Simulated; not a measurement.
```
AlGaZnO4
1.0
   -0.02744    -4.16100    -4.15396
    0.02744    -4.16100     4.15396
   -8.30791     0.00000    -0.05488
Zn Al Ga O
4 4 4 16
Direct
  0.99846   0.49846   0.75000
  0.49846   0.99846   0.25000
  0.50154   0.50154   0.00000
  0.00154   0.00154   0.50000
  0.75000   0.50000   0.37500
  0.25000   0.00000   0.87500
  0.00000   0.25000   0.12500
  0.50000   0.75000   0.62500
  0.00000   0.75000   0.12500
  0.50000   0.25000   0.62500
  0.25000   0.50000   0.37500
  0.75000   0.00000   0.87500
  0.77394   0.49252   0.14071
  0.27394   0.99252   0.64071
  0.27822   0.50819   0.61499
  0.77822   0.00819   0.11499
  0.49181   0.22178   0.86499
  0.99181   0.72178   0.36499
  0.00748   0.22606   0.89071
  0.50748   0.72606   0.39071
  0.22178   0.49181   0.13501
  0.72178   0.99181   0.63501
  0.72606   0.50748   0.60929
  0.22606   0.00748   0.10929
  0.49252   0.77394   0.85929
  0.99252   0.27394   0.35929
  0.00819   0.77822   0.88501
  0.50819   0.27822   0.38501
```

Values marked by level come from PBE (plane waves to 420 eV, PAW); HSE06 (plane waves to 420 eV, PAW). Geometries and values that name no level are of the first. No spin–orbit coupling; PBE gaps are too small against experiment. Its k-point mesh 4×4×3, Fermi–Dirac width 0.01 eV. HSE06 ran on meshes of its own (3×3×2); its edges and gaps are taken over the mesh and over extra points off it, mostly where PBE has its edges.

Q: Give the composition and order of this alloy cell, and its volume, bond lengths and gap.

A: A 28-atom cell of Zn(Ga,Al)2O4 started in the spinel structure, site fractions Ga 0.500, Al 0.500, short-range order -0.33 in the first shell of the mixed sites (0 is random, a negative value favours unlike neighbours), space group Imma at the end, an ordered arrangement that its symmetry holds.
The volume per atom is 10.26 Å³ and the Al–O bonds is 1.944 Å on average, from 1.933 to 1.950 (24). The Ga–O bonds comes out as 2.008 Å on average, from 2.002 to 2.021 (24) and the O–Zn bonds is 1.988 Å on average, from 1.983 to 1.993 (16). The PBE gap over the mesh and listed points off it comes out as 3.01 eV and the HSE06 gap (3×3×2 mesh) is 4.77 eV.
